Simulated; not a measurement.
Consider MoTe₂ in the 2H-MoS2 type structure (space group P6_3/mmc, No. 194; a = 3.4966 Å, c = 13.6958 Å; layered, stacked along the Cartesian z axis). Axes: x lies along a and z along c of the hexagonal cell.

Computed with PBE-D3(BJ) (PAW; 420 eV plane waves; spin-orbit coupling left out).

Strains are applied to the cell and any free atomic positions relax; under biaxial strain the out-of-plane vector relaxes too.

One change was made to it. Results:

The pressure (mean of the normal stresses, compression positive) goes from zero to -1.43 GPa; the shortest interatomic distance goes up by 0.004 Å to 2.720 Å.

Question: Which change produced these results?
A. isotropic strain −1.27 %
B. uniaxial strain ε_xx = +3.34 %
C. strain tensor (xx, yy, zz, yz, xz, xy) = (−0.84, +0.00, +2.31, +0.47, +0.26, −0.36) %
D. strain tensor (xx, yy, zz, yz, xz, xy) = (+1.59, +1.74, −1.20, +1.28, +0.38, −0.27) %
E. biaxial strain +2.00 %, plane normal [001], relaxed out of plane

Answer: D, strain tensor (xx, yy, zz, yz, xz, xy) = (+1.59, +1.74, −1.20, +1.28, +0.38, −0.27) %. For comparison, the pressure in the other runs: uniaxial strain ε_xx = +3.34 % gives -1.79 GPa; strain tensor (xx, yy, zz, yz, xz, xy) = (−0.84, +0.00, +2.31, +0.47, +0.26, −0.36) % gives -0.12 GPa; biaxial strain +2.00 %, plane normal [001], relaxed out of plane gives -1.95 GPa; isotropic strain −1.27 % gives 2.17 GPa.

No phonon test of stability was made. The D3 term's C6 switches between coordination references near this geometry, which can add small steps to energies.
